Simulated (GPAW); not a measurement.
Worked example: self-consistent single point of K2S (Fm-3m, 3 atoms in the cell) in GPAW.

Method of the run: PBEsol, GPAW PAW datasets PBEsol (made by gpaw-setup) (plane waves; GPAW).

```
CELL_PARAMETERS angstrom
      0.00000     3.73649     3.73649
      3.73649     0.00000     3.73649
      3.73649     3.73649     0.00000
ATOMIC_POSITIONS crystal
  K  0.25000 0.25000 0.25000
  K  0.75000 0.75000 0.75000
  S  0.00000 0.00000 0.00000
```

Reference input (self-consistent single point, DFT PBE, plane waves, GPAW PAW datasets PBE (gpaw-data 1.0.1)): mode = pw; ecut = 600 eV; xc = PBE; kpts = 6 6 6; mesh shift (steps) = 0 0 0; occupations.name = fermi-dirac; occupations.width = 0.05 eV; nbands = -8; convergence.bands = -6; symmetry.symmorphic = false; symmetry.tolerance = 0.0005; maxiter = 120. This run's input differs from it in these lines:

```diff
@@ -14,3 +14,3 @@
 calc = GPAW(mode=PW(600),
-            xc='PBE',
+            xc='PBEsol',
             kpts={'size': (6, 6, 6), 'gamma': True},
```

Its files differ too (potentials: GPAW PAW datasets PBEsol (made by gpaw-setup)).

Output, abridged:

```
     iter     time        total  log10-change:
                         energy   eigst   dens
iter:   1 --:--:--   -11.439064   +0.35
iter:   2 --:--:--   -11.171493   +0.14  -1.10
iter:   3 --:--:--   -10.245786   -0.46  -1.14
iter:   4 --:--:--   -10.272996   -1.00  -1.39
iter:   5 --:--:--   -10.212281   -1.24  -1.39
iter:   6 --:--:--   -10.204492   -2.08  -2.21
iter:   7 --:--:--   -10.221670   -2.33  -2.16
iter:   8 --:--:--   -10.206704   -2.90  -2.16
iter:   9 --:--:--   -10.204901   -3.08  -2.63
iter:  10 --:--:--   -10.204897c  -3.95  -2.83
iter:  11 --:--:--   -10.204837c  -4.59  -3.23
iter:  12 --:--:--   -10.204820c  -4.96  -3.51
iter:  13 --:--:--   -10.204821c  -5.55  -4.07c
iter:  14 --:--:--   -10.204821c  -6.05  -4.04c
iter:  15 --:--:--   -10.204825c  -6.00  -4.11c
iter:  16 --:--:--   -10.204824c  -6.77  -4.05c
iter:  17 --:--:--   -10.204824c  -6.99  -4.26c
iter:  18 --:--:--   -10.204824c  -7.71c -4.61c
Converged after 18 iterations.

Dipole moment: (-0.000000, -0.000000, -0.000000) |e|*Ang

Energy contributions relative to reference atoms: (reference = -43561.050448)

Kinetic:         -0.964453
Potential:       +2.943614
External:        +0.000000
XC:             -10.884170
Entropy (-ST):   -0.000000
Local:           -1.299815
SIC:             +0.000000
--------------------------
Free energy:    -10.204824
Extrapolated:   -10.204824

Showing only first 2 kpts
 Kpt  Band  Eigenvalues  Occupancy
  0    10      0.98058    2.00000
  0    11      0.98058    2.00000
  0    12      3.36936    0.00000
  0    13      6.56001    0.00000

  1    10      1.02565    2.00000
  1    11      1.02565    2.00000
  1    12      4.07818    0.00000
  1    13      6.31075    0.00000

Fermi level: 2.29991

Gap: 2.218 eV
Transition (v -> c):
   [... lines left out ...]
Direct gap: 2.389 eV
Transition at: (s=0, k=0, n=11, [0.00, 0.00, 0.00])
Energy (eV): -10.204824

Forces in eV/Ang:
  0 K     0.00000   -0.00000   -0.00000
  1 K     0.00000    0.00000    0.00000
  2 S     0.00000    0.00000   -0.00000

Stress tensor:
     0.006314    -0.000000    -0.000000
    -0.000000     0.006314    -0.000000
    -0.000000    -0.000000     0.006314
Stress (GPa, Voigt): [ 1.0116  1.0116  1.0116 -0.     -0.     -0.    ]
```

The run converged in 18 iterations. GPAW prints stress with tension positive. Against the reference run the pressure goes from -0.10 to -1.01 GPa and the gap on the mesh goes from 2.313 to 2.218 eV.

The starting cell has typed, rounded lattice constants, without a prior relaxation at this level. Its lattice was rescaled by a random factor within 2.5 % of one.
